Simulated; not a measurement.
The starting structures come from a database of crystals and need not be the phases stable at ambient conditions.

 Where the default PAW files enter, the runs use the earlier of the program's two default sets.

```xyz
14
Lattice="5.8675 0.0000 0.0000 -1.9558 5.5319 0.0000 1.9558 2.7660 4.7908" Properties=species:S:1:pos:R:3 pbc="T T T"
Zr     0.4890     6.9149     3.5931
Zr     1.4669     4.1489     1.1977
Zr     1.4669     1.0372     0.5988
Zr     4.4006     3.1117     1.7965
Zr     6.3564     3.8032     4.1919
Zr     3.4227     5.8776     2.9942
N      2.6789     3.7885     3.0197
N      2.7205     2.7660     0.0000
N      2.6789     7.9374     4.1664
N     -0.2549     4.8698     2.3954
N     -0.2133     2.7660     0.0000
N      3.6568     5.1714     0.6243
N      0.7230     2.1039     2.3954
N      1.7009     6.5544     1.7711
```

Space group of this cell: I-43d. The cell is taken as given; by PBEsol its mean pressure is -5.5 GPa.

The current runs along the normal of the first two printed vectors, the (110) plane. All runs by the program, plane waves and PAW, without spin-orbit coupling; the base is PBEsol. Gaps are those between the band edges found on the k-mesh, 6×6×6 in all runs but the one with lengths along the current scaled by 0.97, which has 8×8×8; part of that run's change in gap may come from the mesh.

```
run                                                      mean pressure (GPa)    gap (eV)  mid-gap κ (1/Å)
-------------------------------------------------------  -------------------  ----------  ---------------
base                                                                    -5.5        0.62            0.150
all lengths scaled by 0.98                                              12.0        0.56            0.143
all lengths scaled by 1.02                                             -18.8        0.65            0.152
lda in place of pbesol                                                 -10.7        0.61            0.151
lengths across the current scaled by 0.98, ions clamped                  5.7        0.52            0.146
lengths across the current scaled by 1.02, ions clamped                -14.7  (withheld)            0.143
lengths along the current scaled by 0.97, ions clamped                   2.9  (withheld)       (withheld)
lengths along the current scaled by 1.03, ions clamped                 -12.4        0.56       (withheld)
```

Complete the blanks.


- lengths across the current scaled by 1.02, ions clamped, gap (eV): 0.57
- lengths along the current scaled by 0.97, ions clamped, gap (eV): 0.48
- lengths along the current scaled by 0.97, ions clamped, mid-gap κ (1/Å): 0.129
- lengths along the current scaled by 1.03, ions clamped, mid-gap κ (1/Å): 0.154
